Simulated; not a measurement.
Take MgSe in the rock salt structure (space group Fm-3m, No. 225; a = 5.4733 Å) as the base. Axes: x, y, z lie along the cube axes.

All numbers come from r2SCAN, PAW, 500 eV (no spin-orbit coupling), earlier PAW set.

Before the change:

| Item | Result |
|---|---|
| Valley order | X along ⟨100⟩ 2.48 eV; Γ 3.44 eV |

It is then changed as follows: a pure shear with ε_yz = ε_zy = -0.0366; the atoms relax in the strained cell.

Task: What happens to the valley order?

Result: The valley order (the lowest conduction-band minima on the path, energy above the VBM, named in the base's zone) changes from X along ⟨100⟩ 2.48 eV; Γ 3.44 eV to X along [100] 1.95 eV; X along [010] 2.11 eV; Γ 2.98 eV.

Task: Predict the new stress.

Result: The stress (xx, yy, zz, yz, xz, xy; compression positive) amounts to (-0.18, 0.25, 0.25, 3.58, 0.00, 0.00) GPa.

The levels and masses belong to the bands next to the band gap. Whether these cells are dynamically stable was not tested.
